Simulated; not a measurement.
**Worked example: self-consistent single point of the (111) slab of CsCl (cut from a parent of space group no. 221; 6 atoms in the cell) in the unnamed code**

Method: PBEsol, PAW files made with PBE (plane waves; the unnamed code).

This input was run:

Unnamed-code input:
```yaml
# CsCl
crystal:
  lattice:
    - [5.860077, 0.000000, 0.000000]
    - [2.930038, 5.074975, 0.000000]
    - [0.000000, 0.000000, 21.980900]
  atoms:
    - { symbol: Cs, position: [0.965026, 0.642778, 0.414447] }
    - { symbol: Cs, position: [0.654633, 0.287598, 0.529804] }
    - { symbol: Cs, position: [0.322715, 0.968275, 0.635352] }
    - { symbol: Cl, position: [0.640387, 0.301641, 0.367282] }
    - { symbol: Cl, position: [0.304130, 0.997235, 0.471327] }
    - { symbol: Cl, position: [0.955225, 0.631415, 0.581786] }
basis:
  ecutwfc: 420.0
kpoints:
  mp_grid:
    grid: [5, 5, 1]
hamiltonian:
  xc: pbesol
  pseudopotentials:
    paw: { folder: ./paw }
    kind: paw
scf:
  occupations:
    method: methfessel_paxton
    width: 0.05
output:
  forces: true
  eigenvalues: true
  stress: true
```

Output, abridged:

```
WARN dft: RAYON_NUM_THREADS=1 ignored (pool sized by the plan → 1); use --threads N
Pseudopotentials: kind: paw
Pseudopotential: Cs, paw, valence charge 9
Pseudopotential: Cl, paw, valence charge 7
Crystal: 6 atoms, lattice volume = 653.706 Å³
Basis set: ecut = 420 eV, 12697 PW (Γ), exchange–correlation on 80×80×300 points (8 copies of the dense FFT grid, shifted against one another)
Bands: 30, of which v1, the nominal top of the filled ones, is band 24 counted from 1 (23 counted from 0)
Symmetry: 1 space group operations
Space group: P1 (ITA 1), of the structure as read, at distance tolerance 8.7e-5 Å
k-points: 13 of 25 (time reversal used)
PAW frozen core: Cs, regenerated for the run's functional, and the local potential with it
PAW frozen core: Cl, regenerated for the run's functional, and the local potential with it
Initial density: superposition of atomic densities (neutral atoms: chi_scale 0, normalization atom)
Initial wavefunctions: pseudopotential atomic-orbital guess
Eigensolver: davidson
Functional: x = pbesol(κ = 0.804, μ = 0.12345679012345678), c = pbesol(β = 0.046)
SCF iter   1: F=—  HF=-19953.082347 eV  |F-HF|=—  |Δ(HF+E_count)|=         —  Δρ=1.51e-2  dr2=7.30e0  ethr=3.10e-3  ⟨swp⟩=15.5  Hψ=3012  notcnv=0
all-band conjugate gradients solve this SCF's bands
preconditioner: auto → Resta (q_TF=auto, 1.766 Å⁻¹)
SCF iter   2: F=—  HF=-19950.333405 eV  |F-HF|=—  |Δ(HF+E_count)|=    2.75e0  S|Δr|=    0.00e0  Δρ=6.66e-3  dr2=6.89e-1  ethr=3.10e-3  ⟨swp⟩=5.4  Hψ=1008  notcnv=0  defer=15
SCF iter   3: F=—  HF=-19950.136461 eV  |F-HF|=—  |Δ(HF+E_count)|=   1.97e-1  S|Δr|=    0.00e0  Δρ=3.26e-3  dr2=9.21e-2  ethr=1.43e-3  ⟨swp⟩=5.5  Hψ=837  notcnv=0  defer=15
SCF iter   4: F=—  HF=-19950.134880 eV  |F-HF|=—  |Δ(HF+E_count)|=   1.58e-3  S|Δr|=    0.00e0  Δρ=6.31e-4  dr2=9.64e-3  ethr=1.92e-4  ⟨swp⟩=4.3  Hψ=893  notcnv=0  defer=15
SCF iter   5: F=—  HF=-19950.134519 eV  |F-HF|=—  |Δ(HF+E_count)|=   3.60e-4  S|Δr|=    0.00e0  Δρ=2.54e-4  dr2=1.65e-3  ethr=2.01e-5  ⟨swp⟩=2.4  Hψ=675  notcnv=0  defer=15
SCF iter   6: F=—  HF=-19950.134313 eV  |F-HF|=—  |Δ(HF+E_count)|=   2.06e-4  S|Δr|=    0.00e0  Δρ=7.89e-5  dr2=1.15e-4  ethr=3.43e-6  ⟨swp⟩=2.0  Hψ=531  notcnv=0  defer=15
SCF iter   7: F=—  HF=-19950.134311 eV  |F-HF|=—  |Δ(HF+E_count)|=   1.86e-6  S|Δr|=    0.00e0  Δρ=2.27e-5  dr2=3.84e-6  ethr=2.39e-7  ⟨swp⟩=2.2  Hψ=555  notcnv=0  defer=15
SCF iter   8: F=—  HF=-19950.134349 eV  |F-HF|=—  |Δ(HF+E_count)|=   3.80e-5  S|Δr|=    0.00e0  Δρ=9.06e-6  dr2=1.40e-6  ethr=8.00e-9  ⟨swp⟩=2.0  Hψ=659  notcnv=0  defer=15
SCF iter   9: F=-19950.134349 eV  HF=-19950.134349 eV  |F-HF|=7.31e-9  |Δ(HF+E_count)|=   1.16e-7  S|Δr|=    0.00e0  Δρ=2.13e-6  dr2=4.37e-8  ethr=2.08e-10  ⟨swp⟩=20.5  Hψ=3133  notcnv=0
SCF 1 converged in 9 iterations: F = -19950.134349 eV  dr2 = 4.37e-8
SCF converged after 9 iterations
Stability not checked (fill_not_monotonic)
Free energy (F): -19950.134349 eV
Harris-Foulkes:  -19950.134349 eV  (|F-HF|=7.31e-9)
Internal energy: -19950.134349 eV  (E = F + TS)
E sigma→0 (E₀):  -19950.134349 eV
Fermi energy:    -0.741576 eV
Step filling:    the computed levels leave a gap of 0.4716 eV = 9.4 smearing widths
--- Per-component energies (eV) ---
  E_band       = -446.316688
  E_kinetic    = 888.171695
  E_local      = -12981.554091  (includes V_loc(G=0)·N_el)
  E_nonlocal   = 166.218025
  E_hartree    = 6138.160855
  E_xc         = -853.873762
  E_vxc        = -761.090403  (∫ρ·V_xc dr)
  E_paw        = -16856.480549  (= ΣΔE_a)
  E_vpaw       = -34.375509  (= ΣTr[D̂ρ^β])
  E_aug_tail   = 0.000320  (compensation charges beyond the density's cutoff)
  E_ewald      = 3548.555369
  E_core_change = 0.667789  (= ΣΔE_core)
  E_smearing   = 0.000000  (= −TS)
  E_closure    = 0.000000  (closes the sum)
  Σ components = -19950.134349   (vs F -19950.134349, Δ=0.00e0)
--- Forces (eV/Å), atoms counted from 1 ---
  atom   1  Cs     0.03315299    -0.00506494    -0.65972764
  atom   2  Cs    -0.05213662     0.06319826    -1.18853430
  atom   3  Cs    -0.06010320     0.01705940    -0.75142954
  atom   4  Cl     0.01524792     0.03365043     0.72027866
  atom   5  Cl    -0.07510252    -0.12542859     1.10822233
  atom   6  Cl     0.13894332     0.01658291     0.77114827
  max |Σ_I F_I| component: 4.22e-5 eV/Å
--- Stress (GPa, compression-positive) ---
       -0.421368       0.028602      -0.005559
        0.028602      -0.364355       0.027542
       -0.005559       0.027542      -0.875467
  P = ⅓ Tr σ = -0.5537 GPa (-5.537 kbar)
  The stress holds the Pulay correction. Without it, at fixed plane waves, as pw.x and ABINIT print it: P = -0.5544 GPa
--- Band table (eV; the first three rows and the last of 13) ---
  k-point 0: bands = ["-24.6363", "-22.7464", "-20.8133", "-16.2791", "-14.3683", "-12.6904", "-11.4675", "-11.4399", "-11.3788", "-9.6104", "-9.5915", "-9.5645", "-7.7344", "-7.6076", "-7.5932", "-4.8032", "-4.7837", "-4.6648", "-2.8548", [...]
  k-point 1: bands = ["-24.6350", "-22.7452", "-20.8121", "-16.2914", "-14.3770", "-12.6983", "-11.4849", "-11.4433", "-11.3794", "-9.6071", "-9.5840", "-9.5624", "-7.7459", "-7.6016", "-7.5765", "-4.8008", "-4.7280", "-4.6260", "-2.8262", [...]
  k-point 2: bands = ["-24.6330", "-22.7434", "-20.8101", "-16.3116", "-14.3913", "-12.7114", "-11.5065", "-11.4390", "-11.3920", "-9.6090", "-9.5911", "-9.5383", "-7.7604", "-7.6119", "-7.5330", "-4.8033", "-4.6528", "-4.5437", "-2.8342", [...]
  k-point 12: bands = ["-24.6322", "-22.7432", "-20.8096", "-16.3154", "-14.4007", "-12.7145", "-11.5151", "-11.4213", "-11.4036", "-9.6206", "-9.5937", "-9.5186", "-7.7589", "-7.6071", "-7.5480", "-4.7653", "-4.6456", "-4.5344", "-2.8149", [...]
```

The run converged in 9 iterations.

The starting cell comes from a database of computed structures (which also holds hypothetical and non-ambient phases and stackings), without a prior relaxation at this level. The slab is cut from that crystal, and its faces are unrelaxed. Its atoms were displaced at random. Spin polarisation is off, though cut faces can carry moments; a gap of a slab can lie between surface states. The two faces of this cut differ, and no dipole correction was used. Forces in this geometry exceed 1 eV/Å.
